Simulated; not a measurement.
## Effect of isotropic strain −0.68 % on PbI2

Start from PbI₂ in the CdI2 type structure (space group P-3m1, No. 164; a = 4.560 Å, c = 7.056 Å).

Perturbation: the cell is scaled by 0.9932 in all directions, atoms relaxed at fixed cell.

Level of theory: r2SCAN+rVV10, PAW, 500 eV (without spin-orbit coupling), earlier PAW set. Settings: 8×8×5 k-points, 0.05 eV Fermi–Dirac smearing.

- Energy relative to the base (free energy F) = +0.8 meV/atom
- Pressure (mean of the normal stresses, compression positive) = 3.1 kbar (base 0.0 kbar)
- Band gap = 2.55 eV (base 2.59 eV)
- Gap character = direct at A (base direct at A)
- Mean gap deformation potential ΔEg/Δln V = +1.7 eV
- Electron mass = 1.2 mₑ along k, 0.24 mₑ across (at A) (base 1.3 mₑ along k, 0.24 mₑ across (at A))
- Largest internal atomic displacement = 0.023 Å

Spin-orbit coupling, missing from the scalar runs, can matter with I and Pb. Effective masses come from finite differences of ±0.01 Å⁻¹. Along k means along the line from Γ to the band edge. Whether these cells are dynamically stable was not tested.
